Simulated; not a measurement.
Take CrGe (space group P2_13, No. 198; ferromagnetic; a cell from a computed database, its experimental status unchecked) as the base.

```yaml
crystal:
  lattice:
    - [4.70019, 0.00000, 0.00000]
    - [0.00000, 4.70019, 0.00000]
    - [0.00000, 0.00000, 4.70019]
  atoms:
    - { symbol: Cr, position: [0.13754, 0.13754, 0.13754] }
    - { symbol: Cr, position: [0.36246, 0.86246, 0.63754] }
    - { symbol: Cr, position: [0.63754, 0.36246, 0.86246] }
    - { symbol: Cr, position: [0.86246, 0.63754, 0.36246] }
    - { symbol: Ge, position: [0.84537, 0.84537, 0.84537] }
    - { symbol: Ge, position: [0.65463, 0.15463, 0.34537] }
    - { symbol: Ge, position: [0.34537, 0.65463, 0.15463] }
    - { symbol: Ge, position: [0.15463, 0.34537, 0.65463] }
```

Cartesian axes are those of the cell as printed.

Computed with an electronic-structure code, PBEsol, PAW, cutoff 420 eV, scalar-relativistic without spin-orbit coupling.

Strains are applied to the cell and any free atomic positions relax; under biaxial strain the out-of-plane vector relaxes too.

One change was made to it. Results:

| quantity | base | after |
|---|---|---|
| energy relative to the base (free energy F) | 0 meV/atom | +12 meV/atom |
| largest site moment | 0.69 μB | 0.84 μB |
| volume per atom | 12.98 Å³ | 13.35 Å³ |
| pressure (mean of the normal stresses, compression positive) | 0.0 GPa | -4.5 GPa |

Problem. Which change produced these results?
A) biaxial strain +1.85 %, plane normal [001], relaxed out of plane
B) biaxial strain +2.16 %, plane normal [111], relaxed out of plane
C) uniaxial strain ε_zz = +3.70 %

Solution. B, biaxial strain +2.16 %, plane normal [111], relaxed out of plane. For comparison, the energy relative to the base in the other runs: biaxial strain +1.85 %, plane normal [001], relaxed out of plane gives +8.8 meV/atom; uniaxial strain ε_zz = +3.70 % gives +15 meV/atom.

The magnetic state is the one reached from the starting moments; the real material's order can differ, and small cells can't hold many antiferromagnetic ones. Without a gap, meshes like the base's 10×10×10 leave anisotropic stresses uncertain by several tenths of a GPa, and small strain energies with them. Whether these cells are dynamically stable was not tested.
